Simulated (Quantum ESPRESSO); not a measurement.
σyz against shear in rock-salt HfN (space group 225): C44 (Quantum ESPRESSO, PBE)

```
CELL_PARAMETERS angstrom
      0.00000     2.27630     2.27630
      2.27175     0.00454     2.27175
      2.27175     2.27175     0.00454
ATOMIC_POSITIONS crystal
  Hf 0.00000 0.00000 0.00000
  N  0.50000 0.50000 0.50000
```

Level of theory: PBE, GBRV 1.5 ultrasoft (PBE) pseudopotentials (plane waves; Quantum ESPRESSO). Settings: ecutwfc = 52 Ry; ecutrho = 416 Ry; occupations = smearing; smearing = fermi-dirac; degauss = 0.0036749 Ry; potentials = {Hf: hf_pbe_v1.uspp.F.UPF, N: n_pbe_v1.2.uspp.F.UPF}; K_POINTS = automatic 24 24 24 0 0 0; conv_thr = 1e-10 Ry. The cell above is the first row's. The rows shear the cubic cell: the yz and zy parts of the deformation are each γ/2. At γ = 0 the shear stress vanishes by symmetry. Stress is positive in tension. In all rows fractional positions and the k mesh are held.

| γ (%) | σyz (GPa) |
|---|---|
| 0.4 | 0.466 |
| 0.8 | 0.931 |
| 1.2 | 1.395 |
| 1.6 | 1.856 |
| 2.0 | 2.317 |
| 2.4 | 2.781 |
| 2.8 | ? |

Taking a straight line for σyz over the 6 complete rows: With u = γ - 1.4, the rows have u = -1.0000, -0.6000, -0.2000, 0.2000, 0.6000, 1.0000. Means: u 0, σyz 1.6243. About the means, the sum of products is 3.2388 and the sum of squares of u is 2.8000; the slope is their ratio. Least squares gives σyz = 1.6243 + 1.15671·u. Residuals (row less fit): -0.0016, 0.0007, 0.0020, 0.0004, -0.0013, 0.0000; standard error 0.0015 (degrees of freedom: 4). The slope of the line, 1.15671 GPa per cent, gives C44 ≈ 100 × 1.15671 = 116 GPa, for the static lattice.

Problem. Predict the withheld σyz at γ = 2.8 from the fit, and compare with the calculation.

Solution. u = 1.4000, so σyz = 1.6243 + 1.15671 × 1.4000 = 3.2437 GPa. The calculation gives 3.248 GPa, 0.0043 GPa above the prediction (0.2 % of the range of σyz in the table). The row lies outside the fitted rows, so this is an extrapolation. From the scatter of the fitted rows alone, a prediction at this place has a standard error of 0.0021 GPa, so the miss is 2.1 times that.

Carrying the step between the two nearest rows on in a straight line would have given 3.245, off by 0.003; series whose last step already gives the withheld value aren't shown. The reference cell has the volume at which an earlier scan in this program and functional put its minimum by a fit. The runs keep the symmetry of the cell, so they don't test it for distortions. The unstrained cell stands at a pressure of -0.15 GPa, and the constants belong to that pressure. By symmetry this strain leaves no force on the atoms; the largest in the rows is 0.000 eV/Å. Spin-orbit coupling is off. Without a gap such slopes are sensitive to mesh and smearing. Cutoffs and mesh are single choices, not tested for convergence of this quantity. Series with a scatter that would blur these digits, or in which a gap closes, are not shown. Strain series were run only where this level's volume lies within 10 % of a first guess from the measured size.
